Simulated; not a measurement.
Level of theory: PBE (plane waves to 420 eV, PAW).

Host crystal: rock-salt TiN, a metal or without a clear band gap (PBE).

Planar average of the electrostatic potential across the slab, in eV from the Fermi level, for Sc on the 1x1 (111) surface of rock-salt TiN (cut with top plane Ti), one in a 2x1 cell, started at the site 'hollow Ti-Ti-Ti over Ti at depth 2.3 Å':

| z (Å) | V (eV) |
|---|---|
| 5.30 | 4.64 |
| 5.59 | 4.64 |
| 5.89 | 4.64 |
| 6.18 | 4.62 |
| 6.48 | 4.60 |
| 6.77 | 4.56 |
| 7.07 | 4.47 |
| 7.36 | 4.30 |
| 7.66 | 3.99 |
| 7.95 | 3.42 |
| 8.24 | 2.39 |
| 8.54 | 0.61 |
| 8.83 | -2.85 |
| 9.13 | -7.90 |
| 9.42 | -11.48 |
| 9.72 | -12.42 |
| 10.01 | -11.03 |
| 10.31 | -10.11 |
| 10.60 | -10.47 |
| 10.89 | -10.15 |
| 11.19 | -8.71 |
| 11.48 | -9.70 |
| 11.78 | -12.35 |
| 12.07 | -12.91 |
| 12.37 | -10.87 |
| 12.66 | -8.02 |
| 12.96 | -8.32 |
| 13.25 | -9.60 |
| 13.54 | -8.34 |
| 13.84 | -8.07 |
| 14.13 | -10.93 |
| 14.43 | -12.97 |
| 14.72 | -12.39 |
| 15.02 | -9.76 |
| 15.31 | -8.81 |
| 15.61 | -10.09 |
| 15.90 | -10.08 |
| 16.19 | -9.50 |
| 16.49 | -10.66 |
| 16.78 | -12.25 |
| 17.08 | -11.44 |
| 17.37 | -7.90 |
| 17.67 | -2.91 |
| 17.96 | 0.16 |
| 18.26 | 0.41 |
| 18.55 | -1.40 |
| 18.84 | -4.57 |
| 19.14 | -6.75 |
| 19.43 | -6.08 |
| 19.73 | -3.40 |
| 20.02 | -0.96 |
| 20.32 | 0.62 |
| 20.61 | 1.50 |
| 20.91 | 2.04 |
| 21.20 | 2.36 |
| 21.49 | 2.55 |
| 21.79 | 2.67 |
| 22.08 | 2.73 |
| 22.38 | 2.77 |
| 22.67 | 2.79 |
| 22.97 | 2.81 |
| 23.26 | 2.81 |
| 23.56 | 2.82 |

Slab: 15 atoms, 7.2 Å thick at the start under the adsorbate (thin: gaps and levels are the slab's own); k 5x10x1, smearing 0.1 eV, dipole-corrected; 6 atoms held, the rest relaxed; held to the start's symmetry, so lower structures may exist; no spin, no spin-orbit, no U, no dispersion correction. At the end it is bonded to 4 Ti. In PBE it is, or lies within 0.03 eV of, the lowest of the starts that converged.

### Question
The surface cell has an area of 15.62 Å². What dipole along the normal does the step between the two vacuum levels imply?

### Answer
the top vacuum level lies 1.82 eV below the bottom one; p = −ε₀ A ΔV (ε₀ = 0.005526 e/(V·Å)) gives 0.16 e·Å a cell.
